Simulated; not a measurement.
Given:

```
CELL_PARAMETERS angstrom
     -0.01109     1.76668     1.76668
      1.76668    -0.01109     1.76668
      1.76668     1.76668    -0.01109
ATOMIC_POSITIONS crystal
  C  0.99989 0.99989 0.99989
  C  0.25011 0.25011 0.25011
```

The numbers are results of PBE, rigid bands (plane waves, PAW, scalar-relativistic), not measurements. Condition of this run: uniaxial stress along [111] of 11 GPa (compression positive) (the target of the relaxation). Geometry: cell and atoms relaxed with PBEsol, then loaded as said.

Task: Predict the hole conductivity mass (n e² τ/σ) of dilute holes at 300 K, with σ taken along the Cartesian x axis.

Result: 0.48 mₑ, and the same along y and z. The mass still depends on direction: under this stress holes are lighter along [111] and heavier across it.

Task: What conductivity effective mass do dilute electrons have along x at 300 K?

Result: 0.41 mₑ.

Task: And the band gap?

Result: 4.15 eV at this level; semilocal functionals usually fall short of the measured gap.

Rigid bands, one relaxation time for all states, no polarons. Spin-orbit coupling is left out. Geometry: cell and atoms relaxed with PBEsol.
